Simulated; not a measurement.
Neutral impurities on the Al site of wurtzite AlN: relaxed bond lengths against the impurity's covalent radius (Cordero's table; for Fe and Mn its low-spin values, although both impurities are high-spin here). The numbers are results of PBE, PAW (plane waves to 420 eV), not measurements. Cell and caveats: 96-site cell; 2×2×2 shifted k-points; host gap 4.03 eV; no Hubbard U; not converged in cell size.

```
impurity  x: covalent radius (Å)  y: mean distance to the nearest shell of neighbours (Å)
--------  ----------------------  -------------------------------------------------------
Fe                          1.32                                                     1.97
Cd                          1.44                                                     2.17
Sc                          1.70                                                     2.05
Ce                          2.04                                                     2.24
Mn                          1.39                                                        ?
```

Fit a straight line to the 4 complete rows and predict the last.

Means: x = 1.625, y = 2.107; Sxx = 0.305, Sxy = 0.081. Slope 0.081 / 0.305 = 0.27, intercept 2.107 − 0.27 × 1.625 = 1.67 Å; the rows scatter by 0.11 Å about the line, and R² = 0.49, a weak trend. Prediction: 1.67 + 0.27 × 1.39 = 2.05 Å. The calculation gave 1.97 Å, 0.08 Å below the line, within its scatter.
